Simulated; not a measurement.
DFT, PBE, plane waves, the program's default PAW files: diamond-structure Si, 2 atoms. Basis and mesh were picked for this test and aren't claimed converged.

| Quantity | Result |
|---|---|
| cell | 3.84, 3.84, 3.84 Å; 60, 60, 60° |
| task | single point |
| k mesh | 12×12×12 |
| hamiltonian.xc | pbe |
| kind of files | paw |
| scf.occupations.method | fixed |
| output.forces | true |
| accuracy | medium (default) |
| basis.precision | auto (default) |
| basis.xc_grid | 2 (default) |
| scf.eigensolver.kind | auto (default) |
| scf.mixing.algorithm | auto (default) |
| scf.mixing.preconditioner | auto (default) |
| scf.convergence.dr2_threshold | 1e-07 (default) |
| scf.lower_state_search | light (default) |
| k-points after symmetry | 72 |
| bands at the start | 8 |
| electrons | 8 |
| plane waves at Γ | 749 |
| cutoff (eV) | 420 |
| FFT grid | 27×27×27 |
| symmetry operations | 48 |

Machine A. It runs on a single node (AMD EPYC (Zen 5), 96 cores on 1 socket, no SMT, 12 L3 cache groups).

Machine B. Hardware: Arm Neoverse V2, 96 cores on 1 socket, no SMT, 1 L3 cache group.

Times are wall-clock medians of two to five repeats, from the common launch until the last copy ends, with nothing else on the machine. Processes are pinned to neighbouring cores unless said otherwise. Build: release build for x86-64 with AVX-512, one process with threads. Other compilers and libraries give other times. Scratch files lie in a memory file system. On B the build is release build for Arm (Neoverse V2), one process with threads.

On machine A:

| run | wall time on A |
|---|---|
| 88 threads, --max-ram 200GiB | 0.23 s |
| 88 copies of 1 thread, --max-ram 2560MiB | 1.1 s |
| 11 copies of 8 threads, --max-ram 21504MiB | 0.24 s |
| 4 copies of 22 threads, --max-ram 61440MiB | 0.19 s |
| 8 copies of 11 threads, --max-ram 30720MiB | 0.21 s |
| 22 copies of 4 threads, --max-ram 10240MiB | 0.37 s |
| 44 copies of 2 threads, --max-ram 5120MiB | 0.61 s |
| 2 copies of 44 threads, --max-ram 122880MiB | 0.19 s |

Problem. Predict the times on machine B.

Solution. 
```csv
run,A,B,B over A
"88 threads, --max-ram 200GiB",0.23 s,0.27 s,1.2
"88 copies of 1 thread, --max-ram 2560MiB",1.1 s,2.5 s,2.2
"11 copies of 8 threads, --max-ram 21504MiB",0.24 s,0.41 s,1.7
"4 copies of 22 threads, --max-ram 61440MiB",0.19 s,0.26 s,1.4
"8 copies of 11 threads, --max-ram 30720MiB",0.21 s,0.35 s,1.7
"22 copies of 4 threads, --max-ram 10240MiB",0.37 s,0.70 s,1.9
"44 copies of 2 threads, --max-ram 5120MiB",0.61 s,1.3 s,2.1
"2 copies of 44 threads, --max-ram 122880MiB",0.19 s,0.25 s,1.3
```

B takes 1.2 to 2.2 times the time of A. On B, 2 copies of 44 threads (0.25 s), 4 copies of 22 threads (0.26 s) and one run of 88 threads (0.27 s) are too close to rank. On A, 2 copies of 44 threads and 4 copies of 22 threads tie for the shortest at 0.19 s.

Keys are those of the program.
